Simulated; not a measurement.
Candidates (primitive cells; geometry: cell and atoms relaxed with PBEsol):
A. CsSnI3 (Pm-3m), a = b = c = 6.1348 Å, α = β = γ = 90.00°
B. SrTiO3 (Pm-3m), a = 3.8911 Å, b = 3.8911 Å, c = 3.8911 Å, α = 90.00°, β = 90.00°, γ = 90.00°
C. CsPbCl$_{3}$ (Pm-3m), a = b = c = 5.618 Å, α = β = γ = 90.00°

Q: Order them by band gap (highest first) at the level PBEsol with spin-orbit coupling, rigid bands.

A: B (1.84 eV), C (0.62 eV), A (0.22 eV)

CsPbCl3 (Pm-3m), CsSnI3 (Pm-3m): a high-temperature phase held by its symmetry.
